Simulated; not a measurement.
**NH3 on the 1x1 (10-10) surface of wurtzite ZnO (cut with top plane O + Zn), one in a 2x1 cell, started at the site 'top O'**

Host crystal: wurtzite ZnO, with a band gap (PBE, scalar-relativistic without spin-orbit coupling).

Calculation: PBE (plane waves to 420 eV, PAW).

Set-up: 36 atoms, 9.4 Å thick at the start under the adsorbate (thin: gaps and levels are the slab's own); mesh 3x4x1; 0.01 eV smearing; dipole correction on; 16 atoms held, the rest relaxed; no symmetry held; no spin, no spin-orbit, no U, no dispersion correction. At the end it is bonded to Zn. In PBE it is, or lies within 0.03 eV of, the lowest of the starts that converged.

```json
{
  "adsorption energy against NH3(g)": "-1.03 eV",
  "change_of_the_step_from_the_bottom_to_the_top_vacuum_level_against_the_clean_slab": "-2.07 eV",
  "energy_released_by_relaxation": "4.78 eV",
  "height of the binding atom over the mean of the host atoms within 0.3 Å of the top one": "1.696 Å",
  "nearest_host_atoms_of_the_binding_atom": "Zn at 2.09 Å, O at 2.74 Å, O at 3.15 Å",
  "largest_move_of_a_host_atom": "0.37 Å",
  "note": "in the relaxation the adsorbate left its starting site by 2.2 Å",
  "cost": "around 70 core-minutes (rough)"
}
```

A negative adsorption energy means that the adsorbate is more stable on the surface than in its reference.
